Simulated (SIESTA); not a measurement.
SIESTA run on the (110) slab of Ta (cut from a parent of space group no. 229; 4 atoms in the cell): self-consistent single point.

Computed with SIESTA with GGA PBE, numerical atomic orbitals DZP, PseudoDojo PBE standard norm-conserving potentials (rewritten from UPF to PSML).

```xyz
4
Lattice="2.8722 0.0000 0.0000 -3.8296 2.7079 0.0000 0.0000 0.0000 21.0353" Properties=species:S:1:pos:R:3 pbc="T T T"
Ta     0.0000     0.0000     7.0000
Ta     0.9574     1.3540     9.3451
Ta    -0.9574     2.7079    11.6902
Ta     0.9574     1.3540    14.0353
```

Reference input (self-consistent single point, DFT, GGA PBE, numerical atomic orbitals DZP, PseudoDojo PBE standard norm-conserving potentials (rewritten from UPF to PSML)): XC.functional = GGA; XC.authors = PBE; potentials = PseudoDojo PBE standard; PAO.BasisSize = DZP; PAO.EnergyShift = 0.01 Ry; MeshCutoff = 300 Ry; kgrid.MonkhorstPack = 9 9 1; OccupationFunction = MP; OccupationMPOrder = 0; ElectronicTemperature = 0.1 eV; MaxSCFIterations = 150; SCF.Mixer.Method = Pulay. This run's input differs from it in these lines:

```diff
@@ -29,4 +29,4 @@
 %block kgrid.MonkhorstPack
-    9   0   0  0.0
-    0   9   0  0.0
+    8   0   0  0.0
+    0   8   0  0.0
     0   0   1  0.0
```

Output, abridged:

```
        iscf     Eharris(eV)        E_KS(eV)     FreeEng(eV)     dDmax    Ef(eV) dHmax(eV)
   scf:    1    -7066.966909    -7073.732831    -7073.753690  0.793822 -2.471950 10.514395
   scf:    2    -7005.599029    -7059.654325    -7059.693990  0.294145 -2.264502 33.090310
   scf:    3    -7082.683541    -7078.598543    -7078.629693  0.144823 -2.600541  7.993793
   scf:    4    -7075.473640    -7077.897562    -7077.925389  0.185638 -3.493417 10.057042
   scf:    5    -7080.020841    -7079.049633    -7079.074704  0.015008 -3.483860  7.438539
   [... 9 lines left out ...]
   scf:   15    -7080.356334    -7080.356334    -7080.380992  0.000014 -3.468890  0.000370
   scf:   16    -7080.356336    -7080.356335    -7080.380992  0.000060 -3.469039  0.000203
   scf:   17    -7080.356335    -7080.356335    -7080.380992  0.000019 -3.469093  0.000057
   scf:   18    -7080.356335    -7080.356335    -7080.380992  0.000002 -3.469102  0.000038
SCF Convergence by DM+H criterion
max |DM_out - DM_in|         :     0.0000021807
max |H_out - H_in|      (eV) :     0.0000379743
SCF cycle converged after 18 iterations

Using DM_out to compute the final energy and forces

siesta: E_KS(eV) =            -7080.3563

siesta: E_KS - E_eggbox =     -7080.3563

siesta: Atomic forces (eV/Ang):
     1    0.000000    0.000000    0.646273
     2   -0.000000   -0.000000   -0.236235
     3    0.000000    0.000000    0.236235
     4   -0.000000    0.000000   -0.646273
   Tot    0.000000    0.000000    0.000000
   Max    0.646273
   Res    0.280914    sqrt( Sum f_i^2 / 3N )
   Max    0.646273    constrained

Stress tensor Voigt[x,y,z,yz,xz,xy] (kbar):       55.49       55.13       38.92       -0.00       -0.00        0.03
(Free)E + p*V (eV/cell)    -7085.4709
   [... lines left out ...]
siesta: FreeEng =     -7080.380992
   [... lines left out ...]

siesta: Cell volume =        163.603938 Ang**3

siesta: Pressure (static):
siesta:                Solid            Molecule  Units
siesta:          -0.00033884         -0.00025024  Ry/Bohr**3
siesta:          -0.03111090         -0.02297595  eV/Ang**3
siesta:         -49.84515174        -36.81152682  kBar

siesta: Electric dipole (a.u.)  =   -0.000000   -0.000000   -0.000000
siesta: Electric dipole (Debye) =   -0.000000   -0.000000   -0.000000
```

The run converged in 18 iterations. Against the reference run the free energy falls by 10.3 meV/atom and the largest force goes from 0.608 to 0.646 eV/Å.

The starting cell has typed, rounded lattice constants, without a prior relaxation at this level. The slab is cut from that crystal, and its faces are unrelaxed. Its lattice was rescaled by up to half a per cent. Spin polarisation is off. Values carry the incompleteness of an atom-centred basis.

Cost on one core of a shared machine: roughly 60 s.
